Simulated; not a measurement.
**Ag on the 1x1 (101) surface of anatase TiO2 (cut with top plane O), one in a 2x1 cell, started at the site 'bridge O-O-O (span 3.8 Å)'**

Host crystal: anatase TiO2, with a band gap (PBE, scalar-relativistic without spin-orbit coupling).

Calculation: PBE (plane waves to 420 eV, PAW).

Set-up: 37 atoms, 9.4 Å thick at the start under the adsorbate (thin: gaps and levels are the slab's own); mesh 3x4x1; 0.01 eV smearing; dipole correction on; 14 atoms held, the rest relaxed; no symmetry held; spin-polarised, ending with about 0.3 μB a cell, a value that depends on the mesh; orders that need a larger cell were not tried, no spin-orbit, no U, no dispersion correction. The slab shows no gap over 0.04 eV on its mesh. At the end it is bonded to 2 O. In PBE it is, or lies within 0.03 eV of, the lowest of the starts that converged.

- adsorption energy against an atom of fcc Ag: 46.2 kcal/mol
- work function of the top face: 3.30 eV
- change of the step from the bottom to the top vacuum level, against the clean slab: -1.52 eV
- energy released by relaxation: 0.41 eV
- height of the binding atom over the mean of the host atoms within 0.3 Å of the top one: 2.400 bohr
- nearest host atoms of the binding atom: O at 2.26 Å, O at 2.26 Å, O at 2.99 Å
- largest move of a host atom: 0.09 Å
- cost: around 40 core-minutes (rough)

A negative adsorption energy means that the adsorbate is more stable on the surface than in its reference.
